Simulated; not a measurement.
GaP in the zinc blende type, held in plane at the (001) lattices named and relaxed along the normal at PBE; tensile side. Left out are strains over 5 %, unequal in-plane strains and gaps under 0.1 eV.

Methods: PBE (plane waves to 420 eV, PAW); HSE06 with spin-orbit coupling (plane waves to 420 eV, PAW). Geometries and values that name no level are of the first. Values not marked SOC have no spin–orbit coupling; PBE gaps are too small against experiment. HSE06 ran on meshes of its own (4×4×3); its edges and gaps are taken over the mesh and over extra points off it, mostly where PBE has its edges.

```
in-plane lattice of  in-plane strain (%)  HSE06+SOC gap (eV)
-------------------  -------------------  ------------------
GaP +1 %                           1.010                2.21
AlP +1 %                           1.040                2.20
GaAs -3 %                          1.250                2.18
Si +2 %                            1.360                2.17
GaP +2 %                           2.010            withheld
GaAs -2 %                          2.300                2.06
Si +3 %                            2.350                2.06
GaAs -1 %                          3.340                1.94
GaAs                               4.380                1.77
```

Task: Fit y = a + b x to the rows shown by least squares, with x the second column and y the third, and predict the withheld row.

Result: The fit gives a = 2.341 and b = -0.126, with a root-mean-square miss of 0.012 on the rows shown. At x = 2.010 it predicts 2.09; the run gives 2.09, a miss of 0.00.
